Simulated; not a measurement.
Start from an 8-atom supercell of PbTe in the rock salt structure (space group Fm-3m, No. 225; a = 6.5694 Å) at its relaxed geometry.

Computed with Kohn–Sham DFT with the PBE functional, run with PAW and 420 eV plane waves, scalar-relativistic without spin-orbit coupling, earlier PAW set.

Base values:

- Pressure: 0.0 GPa

Perturbation: a neutral Li interstitial (started 2.57 Å from the nearest host atom), atoms relaxed at fixed cell, starting from a slightly rattled geometry.

Task: What happens to the pressure?

Result: The pressure goes from zero to 2.0 GPa.

Task: How does this affect the final site of the added atom?

Result: The final site of the added atom is 4 Te at 2.73 Å and 4 Pb at 3.11–3.12 Å (cubic).

In so small a cell the defect repeats every few ångströms: this is an ordered compound, not a dilute defect. The mesh was chosen for an insulator and is coarse for the gapless case. The defect cell was run spin-polarised from non-zero starting moments, which died away: it ends with 0.0 μB.
